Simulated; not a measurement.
Start of a relaxation of cubic ZrO2 (0 0 1) on diamond (0 0 1) (film strained to the substrate, faces as cut), prepared with a machine-learned potential:

```yaml
crystal:
  lattice:
    - [3.57155, 0.00000, 0.04116]
    - [0.00000, 3.57155, 0.02794]
    - [-1.45061, 0.52507, 28.80314]
  atoms:
    - { symbol: C, position: [0.10035, 0.99736, 0.05253] }
    - { symbol: C, position: [0.60170, 0.49868, 0.05249] }
    - { symbol: C, position: [0.36607, 0.23007, 0.02481] }
    - { symbol: C, position: [0.82174, 0.77522, 0.02437] }
    - { symbol: C, position: [0.61952, 0.98568, 0.11486] }
    - { symbol: C, position: [0.11973, 0.48529, 0.11526] }
    - { symbol: C, position: [0.86304, 0.24380, 0.08455] }
    - { symbol: C, position: [0.35840, 0.73918, 0.08456] }
    - { symbol: C, position: [0.13818, 0.97299, 0.17710] }
    - { symbol: C, position: [0.63821, 0.47307, 0.17710] }
    - { symbol: C, position: [0.37923, 0.22886, 0.14611] }
    - { symbol: C, position: [0.87859, 0.72950, 0.14610] }
    - { symbol: C, position: [0.65729, 0.96021, 0.23903] }
    - { symbol: C, position: [0.15727, 0.46021, 0.23904] }
    - { symbol: C, position: [0.89775, 0.21662, 0.20808] }
    - { symbol: C, position: [0.39766, 0.71654, 0.20808] }
    - { symbol: C, position: [0.17681, 0.94705, 0.30093] }
    - { symbol: C, position: [0.67672, 0.44695, 0.30093] }
    - { symbol: C, position: [0.41691, 0.20363, 0.26997] }
    - { symbol: C, position: [0.91689, 0.70364, 0.26998] }
    - { symbol: C, position: [0.69698, 0.93312, 0.36290] }
    - { symbol: C, position: [0.19631, 0.43377, 0.36291] }
    - { symbol: C, position: [0.93660, 0.19036, 0.33191] }
    - { symbol: C, position: [0.43652, 0.69032, 0.33191] }
    - { symbol: C, position: [0.21885, 0.92208, 0.42445] }
    - { symbol: C, position: [0.71413, 0.41740, 0.42447] }
    - { symbol: C, position: [0.45670, 0.17659, 0.39374] }
    - { symbol: C, position: [0.95651, 0.67659, 0.39416] }
    - { symbol: C, position: [0.75919, 0.88348, 0.48418] }
    - { symbol: C, position: [0.21402, 0.42803, 0.48464] }
    - { symbol: C, position: [0.97747, 0.16351, 0.45648] }
    - { symbol: C, position: [0.47611, 0.66211, 0.45651] }
    - { symbol: O, position: [0.28446, 0.35306, 0.62221] }
    - { symbol: O, position: [0.78177, 0.85125, 0.61451] }
    - { symbol: O, position: [0.75314, 0.89419, 0.52971] }
    - { symbol: O, position: [0.26264, 0.38001, 0.53087] }
    - { symbol: O, position: [0.32577, 0.29407, 0.80517] }
    - { symbol: O, position: [0.82544, 0.79541, 0.79483] }
    - { symbol: O, position: [0.80573, 0.82363, 0.70381] }
    - { symbol: O, position: [0.31014, 0.31932, 0.71413] }
    - { symbol: O, position: [0.33372, 0.25800, 0.97927] }
    - { symbol: O, position: [0.84840, 0.75008, 0.97818] }
    - { symbol: O, position: [0.83411, 0.77461, 0.88674] }
    - { symbol: O, position: [0.34164, 0.27347, 0.89456] }
    - { symbol: Zr, position: [0.79892, 0.33296, 0.66425] }
    - { symbol: Zr, position: [0.26863, 0.86790, 0.57452] }
    - { symbol: Zr, position: [0.83684, 0.28251, 0.84469] }
    - { symbol: Zr, position: [0.31337, 0.81064, 0.75448] }
    - { symbol: Zr, position: [0.33911, 0.76609, 0.93450] }
```

Method: PBE (plane waves to 420 eV, PAW). Scalar-relativistic, without spin–orbit coupling; the runs are not spin-polarised. Its k-point mesh 7×7×1, Fermi–Dirac width 0.05 eV.

Held fixed: cell quantities a, b, gamma; free forces relaxed under 0.04 eV/Å.

**Question.** What does it relax into, and how much energy is released?

**Answer.** The energy falls by 1.947 eV, and the end has space group P1.

```yaml
crystal:
  lattice:
    - [3.57116, -0.00028, 0.06690]
    - [-0.00031, 3.57133, 0.04856]
    - [-1.24260, 0.69174, 28.77110]
  atoms:
    - { symbol: C, position: [0.13417, 0.00895, 0.05215] }
    - { symbol: C, position: [0.63420, 0.51050, 0.05216] }
    - { symbol: C, position: [0.45781, 0.19018, 0.02370] }
    - { symbol: C, position: [0.79743, 0.85011, 0.02320] }
    - { symbol: C, position: [0.64576, 0.99068, 0.11425] }
    - { symbol: C, position: [0.14646, 0.48978, 0.11549] }
    - { symbol: C, position: [0.90084, 0.26063, 0.08376] }
    - { symbol: C, position: [0.37918, 0.73865, 0.08380] }
    - { symbol: C, position: [0.15808, 0.97116, 0.17693] }
    - { symbol: C, position: [0.65813, 0.47121, 0.17693] }
    - { symbol: C, position: [0.40303, 0.22973, 0.14590] }
    - { symbol: C, position: [0.90116, 0.73162, 0.14588] }
    - { symbol: C, position: [0.67011, 0.95213, 0.23895] }
    - { symbol: C, position: [0.17005, 0.45218, 0.23901] }
    - { symbol: C, position: [0.91444, 0.21200, 0.20796] }
    - { symbol: C, position: [0.41370, 0.71129, 0.20796] }
    - { symbol: C, position: [0.18238, 0.93351, 0.30104] }
    - { symbol: C, position: [0.68168, 0.43278, 0.30104] }
    - { symbol: C, position: [0.42606, 0.19257, 0.26999] }
    - { symbol: C, position: [0.92600, 0.69268, 0.27005] }
    - { symbol: C, position: [0.69491, 0.91320, 0.36310] }
    - { symbol: C, position: [0.19305, 0.41507, 0.36312] }
    - { symbol: C, position: [0.93800, 0.17367, 0.33207] }
    - { symbol: C, position: [0.43793, 0.67359, 0.33207] }
    - { symbol: C, position: [0.21699, 0.90603, 0.42519] }
    - { symbol: C, position: [0.69506, 0.38428, 0.42525] }
    - { symbol: C, position: [0.45003, 0.15461, 0.39351] }
    - { symbol: C, position: [0.94977, 0.65465, 0.39475] }
    - { symbol: C, position: [0.79549, 0.79736, 0.48530] }
    - { symbol: C, position: [0.13585, 0.45751, 0.48579] }
    - { symbol: C, position: [0.96251, 0.13524, 0.45685] }
    - { symbol: C, position: [0.46095, 0.63513, 0.45684] }
    - { symbol: O, position: [0.26248, 0.36639, 0.62315] }
    - { symbol: O, position: [0.75869, 0.87138, 0.61636] }
    - { symbol: O, position: [0.73391, 0.86803, 0.53091] }
    - { symbol: O, position: [0.22050, 0.38210, 0.53273] }
    - { symbol: O, position: [0.30331, 0.31462, 0.80439] }
    - { symbol: O, position: [0.80112, 0.81767, 0.79460] }
    - { symbol: O, position: [0.78100, 0.84245, 0.70461] }
    - { symbol: O, position: [0.28296, 0.33977, 0.71441] }
    - { symbol: O, position: [0.36435, 0.27463, 0.97809] }
    - { symbol: O, position: [0.84946, 0.78903, 0.97627] }
    - { symbol: O, position: [0.81999, 0.79233, 0.88587] }
    - { symbol: O, position: [0.31854, 0.29264, 0.89265] }
    - { symbol: Zr, position: [0.77006, 0.35393, 0.66442] }
    - { symbol: Zr, position: [0.24819, 0.87572, 0.57544] }
    - { symbol: Zr, position: [0.81202, 0.30522, 0.84460] }
    - { symbol: Zr, position: [0.29313, 0.82772, 0.75450] }
    - { symbol: Zr, position: [0.33438, 0.78281, 0.93357] }
```
